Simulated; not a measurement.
Data:

```yaml
crystal:
  lattice:
    - [4.21056, 0.00000, 0.00000]
    - [-2.10528, 3.64645, 0.00000]
    - [0.00000, 0.00000, 6.75399]
  atoms:
    - { symbol: In, position: [0.33333, 0.66667, 0.99823] }
    - { symbol: In, position: [0.66667, 0.33333, 0.49823] }
    - { symbol: P, position: [0.33333, 0.66667, 0.37677] }
    - { symbol: P, position: [0.66667, 0.33333, 0.87677] }
```

These are r2SCAN with spin-orbit coupling, rigid bands (plane waves, PAW) values and carry that method's errors. Condition of this run: biaxial stress in the c plane of -2 GPa (compression positive) (the target of the relaxation). Geometry: cell and atoms relaxed with PBEsol, then loaded as said.

Question: What conductivity effective mass do dilute holes have at 300 K?

Answer: 0.91 (x), 0.91 (y), 0.53 (z) mₑ.

Question: What conductivity effective mass do dilute electrons have at 300 K?

Answer: 0.092 (x), 0.092 (y), 0.082 (z) mₑ.

Question: And the band gap?

Answer: 1.08 eV at this level; semilocal functionals usually fall short of the measured gap.

Rigid bands, one relaxation time for all states, no polarons. Geometry: cell and atoms relaxed with PBEsol.
